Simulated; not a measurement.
The reference is Ga2Au (space group Fm-3m, No. 225; a = 6.084 Å).

Method: PBEsol, no spin-orbit coupling.

For the base:

The volume per atom is 18.76 Å³.

It is then changed as follows: a hydrostatic pressure of 0.3 GPa.

### Question
What does the calculation give for the volume per atom after the change?

### Answer
The volume per atom drops by 0.06 Å³ to 18.70 Å³.

Load acts through the strain it causes; cell and atoms are relaxed under it. Stability against distortions was not tested.
